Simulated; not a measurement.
Bare W wire along [100], 37 atoms a period

Calculation: PBE (plane waves to 420 eV, PAW). Mesh 1×1×20. No spin polarisation, so a magnetic state wasn't tested. Isolated but for its images some 11 Å away. An idealised model, cut from the bulk lattice. Symmetry and one short period hold its shape; lower forms weren't sought. Values not marked SOC lack spin–orbit coupling. Buckling under compression is shut out by symmetry and the short period.

```
Item                                                           Result
-----------------------------------------------  --------------------
period along the axis (37 atoms)                              3.134 Å
largest distance between nuclei across the axis               13.89 Å
energy over the bulk W                                  +984 meV/atom
PBE gap                                          none (under 0.01 eV)
work function (PBE)                                           4.21 eV
axial stiffness dF/dε                                          592 nN
```

```yaml
crystal:
  lattice:
    - [24.00000, 0.00000, 0.00000]
    - [0.00000, 24.00000, 0.00000]
    - [0.00000, 0.00000, 3.13374]
  atoms:
    - { symbol: W, position: [0.24269, 0.36765, 0.00000] }
    - { symbol: W, position: [0.24012, 0.50000, 0.00000] }
    - { symbol: W, position: [0.24269, 0.63235, 0.00000] }
    - { symbol: W, position: [0.30299, 0.30299, 0.50000] }
    - { symbol: W, position: [0.30001, 0.43446, 0.50000] }
    - { symbol: W, position: [0.30001, 0.56554, 0.50000] }
    - { symbol: W, position: [0.30299, 0.69701, 0.50000] }
    - { symbol: W, position: [0.36765, 0.24269, 0.00000] }
    - { symbol: W, position: [0.36789, 0.36789, 0.00000] }
    - { symbol: W, position: [0.36878, 0.50000, 0.00000] }
    - { symbol: W, position: [0.36789, 0.63211, 0.00000] }
    - { symbol: W, position: [0.36765, 0.75731, 0.00000] }
    - { symbol: W, position: [0.43446, 0.30001, 0.50000] }
    - { symbol: W, position: [0.43376, 0.43376, 0.50000] }
    - { symbol: W, position: [0.43376, 0.56624, 0.50000] }
    - { symbol: W, position: [0.43446, 0.69999, 0.50000] }
    - { symbol: W, position: [0.50000, 0.24012, 0.00000] }
    - { symbol: W, position: [0.50000, 0.36878, 0.00000] }
    - { symbol: W, position: [0.50000, 0.50000, 0.00000] }
    - { symbol: W, position: [0.50000, 0.63122, 0.00000] }
    - { symbol: W, position: [0.50000, 0.75988, 0.00000] }
    - { symbol: W, position: [0.56554, 0.30001, 0.50000] }
    - { symbol: W, position: [0.56624, 0.43376, 0.50000] }
    - { symbol: W, position: [0.56624, 0.56624, 0.50000] }
    - { symbol: W, position: [0.56554, 0.69999, 0.50000] }
    - { symbol: W, position: [0.63235, 0.24269, 0.00000] }
    - { symbol: W, position: [0.63211, 0.36789, 0.00000] }
    - { symbol: W, position: [0.63122, 0.50000, 0.00000] }
    - { symbol: W, position: [0.63211, 0.63211, 0.00000] }
    - { symbol: W, position: [0.63235, 0.75731, 0.00000] }
    - { symbol: W, position: [0.69701, 0.30299, 0.50000] }
    - { symbol: W, position: [0.69999, 0.43446, 0.50000] }
    - { symbol: W, position: [0.69999, 0.56554, 0.50000] }
    - { symbol: W, position: [0.69701, 0.69701, 0.50000] }
    - { symbol: W, position: [0.75731, 0.36765, 0.00000] }
    - { symbol: W, position: [0.75988, 0.50000, 0.00000] }
    - { symbol: W, position: [0.75731, 0.63235, 0.00000] }
```
